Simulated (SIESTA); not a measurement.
## Several settings converged on Y (P-3m1, 2 atoms in the cell)

```yaml
crystal:
  lattice:
    - [1.81953, -3.15151, 0.00000]
    - [1.81953, 3.15151, 0.00000]
    - [0.00000, 0.00000, 5.71281]
  atoms:
    - { symbol: Y, position: [0.33333, 0.66667, 0.25875] }
    - { symbol: Y, position: [0.66667, 0.33333, 0.75000] }
```

Base method: SIESTA with GGA PBE, numerical atomic orbitals DZP, PseudoDojo PBE standard norm-conserving potentials (rewritten from UPF to PSML).

Base settings: XC.functional = GGA; XC.authors = PBE; potentials = PseudoDojo PBE standard; PAO.BasisSize = DZP; PAO.EnergyShift = 0.01 Ry; MeshCutoff = 300 Ry; kgrid.MonkhorstPack = 4 4 2; OccupationFunction = MP; OccupationMPOrder = 0; ElectronicTemperature = 0.1 eV.

**The cutoff for other potential files**

Level: DFT, GGA PBE, numerical atomic orbitals DZP, PseudoDojo PBE stringent norm-conserving potentials (rewritten from UPF to PSML).

In this ladder: pseudopotentials = PseudoDojo PBE stringent.

The second cell is the first with its lattice scaled by 0.98.

The mesh stays at the base's, so the ladder's end is converged at best in this setting alone.

Only quantities that move along the ladder and can be compared are tabulated.

```tsv
MeshCutoff	energy of the compressed cell less the first (meV/atom)
135 Ry (135 Ry used)	15.06
165 Ry (195 Ry used)	14.60
210 Ry (212 Ry used)	14.92
255 Ry (285 Ry used)	14.87
300 Ry (305 Ry used)	14.92
360 Ry (361 Ry used)	14.92
450 Ry (542 Ry used)	14.91
600 Ry (641 Ry used)	14.91
```

Coarsest MeshCutoff that holds the energy of the compressed cell less the first within 0.2 meV/atom of the last step, with all finer ones: 210 Ry (212 Ry used); the step before is off by 0.32 meV/atom.

**The setting basis size**

Level: DFT, GGA PBE, numerical atomic orbitals TZDP, PseudoDojo PBE standard norm-conserving potentials (rewritten from UPF to PSML).

Moved along: PAO.BasisSize.

The second cell is the first with its lattice scaled by 0.98.

The mesh stays at the base's, so the ladder's end is converged at best in this setting alone.

The sets are ordered by size and need not be nested.

Only quantities that move along the ladder and can be compared are tabulated.

| basis (functions) | energy of the compressed cell less the first (meV/atom) | pressure (GPa) | largest difference of a force vector from the last step's (eV/Å) |
|---|---|---|---|
| SZ (20) | -91.43 | -8.67 | 0.267 |
| SZP (26) | 30.82 | 1.10 | 0.016 |
| DZ (32) | -30.90 | -4.15 | 0.146 |
| DZP (38) | 14.92 | -0.13 | 0.013 |
| TZP (50) | 15.02 | -0.16 | 0.012 |
| TZDP (56) | 15.51 | -0.09 | 0.000 |

Coarsest basis (functions) that holds the forces within 0.02 eV/Å: not settled: the last two steps still differ by 0.012 eV/Å, over half the tolerance, so the ladder does not show it.

Coarsest basis (functions) that holds the pressure within 0.5 GPa of the last step, with all finer ones: DZP (38); the step before is off by 4.1 GPa.

Coarsest basis (functions) that holds the energy of the compressed cell less the first within 2 meV/atom of the last step, with all finer ones: DZP (38); the step before is off by 46 meV/atom.

On the base run: the starting cell has typed, rounded lattice constants, without a prior relaxation at this level. Its lattice was rescaled by up to half a per cent. One atom was moved a little off its site on purpose. Values carry the incompleteness of an atom-centred basis. Without a gap this mesh is coarse (it stands for a supercell whose shortest vector is 11 Å).
